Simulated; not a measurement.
**CrN (space group Pmmn, No. 59; antiferromagnetic (moments cancel))**

```
CrN
1.0
    2.96529     0.00000     0.00000
    0.00000     4.01350     0.00000
    0.00000     0.00000     5.62258
Cr N
4 4
Cartesian
  1.48264   2.00675   4.77525
  0.00000   0.00000   0.84733
  1.48264   2.00675   1.96396
  0.00000   0.00000   3.65863
  0.00000   2.00675   0.59279
  1.48264   0.00000   5.02980
  1.48264   0.00000   2.21850
  0.00000   2.00675   3.40408
```

Calculations: plane-wave PAW DFT at the PBEsol level (unnamed code 420 eV), no spin-orbit coupling. Γ-centred 15×11×8 mesh, Fermi–Dirac width 0.05 eV.

The volume per atom is 8.36 Å³ and the density comes out as 6.55 g/cm³. The band gap is zero and the magnetic state is antiferromagnetic (moments cancel). The total energy is -1864.425 eV/atom (σ→0; compares only within this code and set-up).

Other magnetic orders, which the real material may have, were not ruled out. Stability against distortions was not tested. Starting moments died away, wholly or in part, for the base; another magnetic solution may exist.
